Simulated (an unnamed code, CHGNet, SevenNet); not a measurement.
# PbI2 (R-3m, No. 166, 6 atoms in the primitive cell; a and c are those of the hexagonal cell, three times as large; start mp-569595): properties by level of theory

| level (code) | equilibrium lattice constant a (Å) | c axis length (Å) |
|---|---|---|
| CHGNet-r²SCAN | [?] | [?] |
| SevenNet-l3i5 | 4.679 | 47.378 |
| PBEsol (unnamed code) | [?] | 42.654 |
| PBE-D3(BJ) (unnamed code) | [?] | 42.097 |
| r²SCAN+rVV10 (unnamed code) | [?] | [?] |

Problem. Some entries are withheld; supply them.

Solution. 
- CHGNet-r²SCAN, equilibrium lattice constant a (Å): 4.599
- CHGNet-r²SCAN, c axis length (Å): 44.830
- PBEsol (unnamed code), equilibrium lattice constant a (Å): 4.541
- PBE-D3(BJ) (unnamed code), equilibrium lattice constant a (Å): 4.555
- r²SCAN+rVV10 (unnamed code), equilibrium lattice constant a (Å): 4.560
- r²SCAN+rVV10 (unnamed code), c axis length (Å): 42.460

Caveats: the relaxation could not lower the start's symmetry, so the cell can be a saddle point above a distorted one (CHGNet-r²SCAN, SevenNet-l3i5, PBE-D3(BJ)). The unnamed code's density-functional and Hartree–Fock values are scalar-relativistic unless marked +SOC, with PAW data made under PBE.

Computed values are for the static lattice.

A start named mp-… is a Materials Project structure, which need not be a measured phase.
